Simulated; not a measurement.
Take CsSnBr₃ in the cubic perovskite structure (space group Pm-3m, No. 221; a = 5.896 Å) as the base.

Structures relaxed with the program, PBE, PAW, cutoff 420 eV, no spin-orbit coupling.

Base:

Simulated powder pattern, Cu Kα1, λ = 1.54056 Å (kinematic, ideal powder, no thermal factors, no anomalous dispersion; the 14 strongest lines at most, above 2 %, up to 2θ = 90°):

| 2θ (°) | I/Imax (%) | hkl |
|---|---|---|
| 15.01 | 12 | (100) |
| 21.29 | 54 | (110) |
| 26.15 | 53 | (111) |
| 30.29 | 100 | (200) |
| 37.32 | 26 | (211) |
| 43.37 | 73 | (220) |
| 48.80 | 12 | (310) |
| 51.35 | 24 | (311) |
| 53.81 | 26 | (222) |
| 58.52 | 14 | (321) |
| 63.01 | 12 | (400) |
| 69.42 | 9.6 | (331) |
| 71.50 | 33 | (420) |
| 79.58 | 24 | (422) |

After one change:

Simulated powder pattern, Cu Kα1, λ = 1.54056 Å (kinematic, ideal powder, no thermal factors, no anomalous dispersion; the 14 strongest lines at most, above 2 %, up to 2θ = 90°):

```json
[
 {"2θ (°)": "14.75", "I/Imax (%)": "32"},
 {"2θ (°)": "21.37", "I/Imax (%)": "24"},
 {"2θ (°)": "27.26", "I/Imax (%)": "100"},
 {"2θ (°)": "29.75", "I/Imax (%)": "48"},
 {"2θ (°)": "31.03", "I/Imax (%)": "42"},
 {"2θ (°)": "33.84", "I/Imax (%)": "34"},
 {"2θ (°)": "43.52", "I/Imax (%)": "33"},
 {"2θ (°)": "45.67", "I/Imax (%)": "30"},
 {"2θ (°)": "46.57", "I/Imax (%)": "28"},
 {"2θ (°)": "51.29", "I/Imax (%)": "18"},
 {"2θ (°)": "52.94", "I/Imax (%)": "17"},
 {"2θ (°)": "56.24", "I/Imax (%)": "31"},
 {"2θ (°)": "56.62", "I/Imax (%)": "13"},
 {"2θ (°)": "80.77", "I/Imax (%)": "11"}
]
```

Q: Name the change that was made.
(A) x(Au) = 0.833, 10 atoms, P4/mmm (arrangement B)
(B) x(Au) = 0.5, 10 atoms, P-4m2
(C) x(Au) = 0.5, 10 atoms, Fmmm
(D) x(Au) = 0.833, 10 atoms, P4/mmm (arrangement A)

A: C, x(Au) = 0.5, 10 atoms, Fmmm. Its volume per atom is 36.59 Å³ against 41.00 Å³, and its space group is Fmmm (No. 69).

These are small ordered cells, not random alloys; other orderings at the same x differ. No phonon test of stability was made. No Hubbard U is applied, and correlation can decide whether such a compound is a metal. All final runs are without spin polarisation. Many cubic perovskites are stable only at high temperature; tilts and polar distortions were not tested.
